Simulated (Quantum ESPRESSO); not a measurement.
A self-consistent single point of LiH (Fm-3m, 2 atoms in the cell) with Quantum ESPRESSO

Method of the run: HSE06, PseudoDojo standard norm-conserving (PBE) pseudopotentials (plane waves; Quantum ESPRESSO 7.5).

The input file:

```fortran
&control
 calculation = 'scf'
 prefix = 'lih'
 outdir = './out'
 pseudo_dir = './'
 tprnfor = .true.
/
&system
 ibrav = 0
 nat = 2
 ntyp = 2
 ecutwfc = 75
 occupations = 'fixed'
 nbnd = 6
 input_dft = 'hse'
 nqx1 = 5
 nqx2 = 5
 nqx3 = 5
/
&electrons
 conv_thr = 1e-8
 mixing_beta = 0.4
/
ATOMIC_SPECIES
Li     6.9400  Li.upf
H      1.0080  H.upf
CELL_PARAMETERS angstrom
   0.0000000000     1.9792940000     1.9792940000
   1.9792940000     0.0000000000     1.9792940000
   1.9792940000     1.9792940000     0.0000000000
ATOMIC_POSITIONS crystal
Li    0.0056144875    0.0034756351    0.0000000000
H     0.5056144875    0.5034756351    0.5000000000
K_POINTS automatic
5 5 5  0 0 0
```

The program printed (abridged):

```
     EXX: q-point mesh:     5    5    5
     EXX: setup a grid of 125 q-points centered on each k-point
     (set verbosity='high' to see the list)

     G-vector sticks info
     --------------------
     sticks:   dense  smooth     PW     G-vecs:    dense   smooth      PW
     Sum         583     583    187                 9257     9257    1639

     bravais-lattice index     =            0
     lattice parameter (alat)  =       5.2896  a.u.
     unit-cell volume          =     104.6544 (a.u.)^3
     number of atoms/cell      =            2
     number of atomic types    =            2
     number of electrons       =         4.00
     number of Kohn-Sham states=            6
     kinetic-energy cutoff     =      75.0000  Ry
     charge density cutoff     =     300.0000  Ry
     cutoff for Fock operator  =     300.0000  Ry
     scf convergence threshold =      1.0E-08
     mixing beta               =       0.4000
     number of iterations used =            8  plain     mixing
     Exchange-correlation= HSE
                           (   1   4  12   4   0   0   0)
     EXX-fraction              =        0.25

     crystal axes: (cart. coord. in units of alat)
               a(1) = (   0.000000   0.707107   0.707107 )
               a(2) = (   0.707107   0.000000   0.707107 )
               a(3) = (   0.707107   0.707107   0.000000 )

     reciprocal axes: (cart. coord. in units 2 pi/alat)
               b(1) = ( -0.707107  0.707107  0.707107 )
               b(2) = (  0.707107 -0.707107  0.707107 )
               b(3) = (  0.707107  0.707107 -0.707107 )

     ./Li.upf
     Pseudo is Norm-conserving, Zval =  3.0
     Using radial grid of 1944 points,  4 beta functions with:

     ./H.upf
     Pseudo is Norm-conserving, Zval =  1.0
     Using radial grid of 1166 points,  3 beta functions with:

     atomic species   valence    mass     pseudopotential
     Li                3.00     6.94000     Li( 1.00)
     H                 1.00     1.00800     H ( 1.00)

     No symmetry found

   Cartesian axes

     site n.     atom                  positions (alat units)
         1        Li     tau(   1) = (   0.0024576   0.0039700   0.0064277  )
         2        H      tau(   2) = (   0.7095644   0.7110768   0.7135345  )

     number of k points=    63
                       cart. coord. in units 2pi/alat
        k(    1) = (   0.0000000   0.0000000   0.0000000), wk =   0.0160000
        k(    2) = (   0.1414214   0.1414214  -0.1414214), wk =   0.0320000
        k(    3) = (   0.2828427   0.2828427  -0.2828427), wk =   0.0320000
   [... 60 lines left out ...]

     Dense  grid:     9257 G-vectors     FFT dimensions: (  30,  30,  30)

     EXX: ACE will be initialized later

     Initial potential from superposition of free atoms

     starting charge       3.9954, renormalised to       4.0000

     Self-consistent Calculation

     iteration #  1     ecut=    75.00 Ry     beta= 0.40
     Davidson diagonalization with overlap
     ethr =  1.00E-02,  avg # of iterations =  5.8

     total energy              =     -15.63782208 Ry
     estimated scf accuracy    <       0.05153963 Ry

     iteration #  2     ecut=    75.00 Ry     beta= 0.40
     Davidson diagonalization with overlap
     ethr =  1.29E-03,  avg # of iterations =  1.0

     total energy              =     -15.63461028 Ry
     estimated scf accuracy    <       0.01105833 Ry

     iteration #  3     ecut=    75.00 Ry     beta= 0.40
     Davidson diagonalization with overlap
     ethr =  2.76E-04,  avg # of iterations =  1.2

     total energy              =     -15.63577434 Ry
     estimated scf accuracy    <       0.00003844 Ry

   [... 2 blocks of this kind left out ...]

     iteration #  6     ecut=    75.00 Ry     beta= 0.40
     Davidson diagonalization with overlap
     ethr =  1.11E-09,  avg # of iterations =  1.9

     total energy              =     -15.63578356 Ry
     estimated scf accuracy    <       0.00000002 Ry

     iteration #  7     ecut=    75.00 Ry     beta= 0.40
     Davidson diagonalization with overlap
     ethr =  5.01E-10,  avg # of iterations =  1.0

        [... the levels of the semilocal start and earlier exchange cycles left out ...]

     End of self-consistent calculation

          k = 0.0000 0.0000 0.0000 (  1139 PWs)   bands (ev):

   -46.7719  -6.0688  18.6052  20.1014  20.1014  20.1014

          k = 0.1414 0.1414-0.1414 (  1167 PWs)   bands (ev):

   -46.7512  -5.2827  13.2005  17.8801  18.9839  18.9839

   [... 61 blocks of this kind left out ...]

     highest occupied, lowest unoccupied level (ev):    -0.1689    4.8969

!    total energy              =     -15.66160276 Ry
     estimated scf accuracy    <          4.3E-09 Ry

     convergence has been achieved in   2 iterations

     Using ACE for calculation of exact exchange
     ACE projected onto     6 (nbndproj) and applied to     6 (nbnd) bands

!!   total energy              =     -15.66160277 Ry
     Harris-Foulkes estimate   =     -15.66160277 Ry
     est. exchange err (dexx)  =          6.1E-09 Ry
     - averaged Fock potential =       1.77138777 Ry
     + Fock energy (ACE)       =      -0.88571030 Ry

     EXX self-consistency reached

     Forces acting on atoms (cartesian axes, Ry/au):

     atom    1 type  1   force =     0.00000186    0.00000286    0.00000426
     atom    2 type  2   force =    -0.00000186   -0.00000286   -0.00000426

     Total force =     0.000008     Total SCF correction =     0.000000

   JOB DONE.
```

The run converged in 16 iterations. The Γ-centred 5×5×5 mesh misses the X point, where both band edges of LiH lie, so the highest occupied and lowest unoccupied levels printed here are those of the mesh and overstate the HSE06 gap.

The starting cell comes from a database of computed structures (which also holds hypothetical and non-ambient phases and stackings), without a prior relaxation at this level. Its lattice was rescaled by a random factor within 2.5 % of one.

Cost on one core of a shared machine: roughly 8 min.
